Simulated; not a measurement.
A structure of hcp Mg (0 0 1) on wurtzite AlN (0 0 1) (film strained to the substrate, started from cuts of the bulks and a machine-learned relaxation; slabs Al6N6 and Mg4, which can lie off the formulas) off equilibrium:

```yaml
crystal:
  lattice:
    - [3.13025, 0.00000, -0.00248]
    - [-1.56513, 2.71088, -0.00654]
    - [-1.32457, 0.37838, 25.81006]
  atoms:
    - { symbol: Al, position: [0.67956, 0.32039, 0.06402] }
    - { symbol: Al, position: [0.38439, 0.64008, 0.16146] }
    - { symbol: N, position: [0.70921, 0.30968, 0.13846] }
    - { symbol: N, position: [0.33942, 0.65772, 0.04192] }
    - { symbol: Al, position: [0.75238, 0.29148, 0.25783] }
    - { symbol: Al, position: [0.45318, 0.61151, 0.35377] }
    - { symbol: N, position: [0.77862, 0.28060, 0.33252] }
    - { symbol: N, position: [0.41094, 0.62768, 0.23566] }
    - { symbol: Al, position: [0.82248, 0.26967, 0.44988] }
    - { symbol: Al, position: [0.53160, 0.60469, 0.54838] }
    - { symbol: N, position: [0.85523, 0.27165, 0.52545] }
    - { symbol: N, position: [0.48113, 0.60500, 0.42880] }
    - { symbol: Mg, position: [0.35773, 0.16256, 0.66395] }
    - { symbol: Mg, position: [0.07926, 0.52315, 0.76202] }
    - { symbol: Mg, position: [0.45482, 0.18640, 0.86174] }
    - { symbol: Mg, position: [0.17284, 0.50636, 0.96249] }
```

Level of theory: PBE (plane waves to 420 eV, PAW). Spin–orbit coupling is left out; the runs are not spin-polarised. Its k-point mesh 11×11×1, Fermi–Dirac width 0.05 eV.

Task: What forces act on the atoms (eV/Å, in the order given), and what is the pressure?

Result: 
| atom | Fx | Fy | Fz |
|---|---|---|---|
| Al1 | -0.036 | -0.006 | -0.056 |
| Al2 | -0.005 | -0.010 | -0.562 |
| N3 | -0.009 | -0.012 | 0.473 |
| N4 | -0.069 | -0.172 | -0.178 |
| Al5 | -0.005 | 0.007 | -0.100 |
| Al6 | -0.004 | 0.019 | 0.309 |
| N7 | -0.001 | 0.015 | -0.228 |
| N8 | -0.004 | 0.004 | 0.227 |
| Al9 | 0.000 | 0.037 | 0.485 |
| Al10 | 0.002 | -0.034 | 0.409 |
| N11 | 0.004 | 0.025 | -0.164 |
| N12 | 0.003 | 0.019 | -0.357 |
| Mg13 | -0.002 | -0.017 | -0.554 |
| Mg14 | 0.007 | -0.027 | 0.159 |
| Mg15 | 0.015 | -0.001 | 0.118 |
| Mg16 | 0.106 | 0.153 | 0.019 |

Pressure: 0.59 GPa.
